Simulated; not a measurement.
Amorphous cells of 8 compositions: the gap between the highest filled and lowest empty level at the zone centre, by PBE and by a single point of HSE06 on the same geometry (PBE, scalar-relativistic without spin-orbit coupling (plane waves to 420 eV, PAW); exact exchange cut at the cells' faces). The networks come from melt-quench runs on the CHGNet potential at compositions and starting densities chosen by hand, with anions pushed apart in the CHGNet dynamics, and DFT then relaxed them. The cells are small and were quenched far faster than real films, so single cells scatter. Defect or tail levels can set these gaps. The rows are the first to finish with both values and no moments.

```tsv
cell	PBE gap x (eV)	HSE06 gap y (eV)
A (Si24O30C8N6H6, 2.20 g/cm3)	0.51	1.26
B (Si48N60, 2.80 g/cm3)	0.69	1.54
C (Si24O12C12N20H8, 2.30 g/cm3)	0.77	1.52
D (Si34N36, 2.95 g/cm3)	1.02	1.75
E (Si36N48, 2.81 g/cm3)	2.45	3.75
F (Hf18O30N4, 9.21 g/cm3)	3.14	withheld
G (Si24O36N8, 2.30 g/cm3)	3.30	4.75
H (Hf10Si10O31N6, 5.26 g/cm3)	3.53	4.86
```

Problem. Fit a straight line through the 7 full rows and predict the withheld value for F (Hf18O30N4, 9.21 g/cm3).

Solution. Means: x = 1.753, y = 2.776. Slope = Σ(Δx Δy) / Σ(Δx²) = 12.62 / 10.22 = 1.24; the r.m.s. residual is 0.086. Prediction: 2.776 + 1.24 × (3.14 − 1.753) = 4.49. The run gave 4.42, 0.07 below the line.
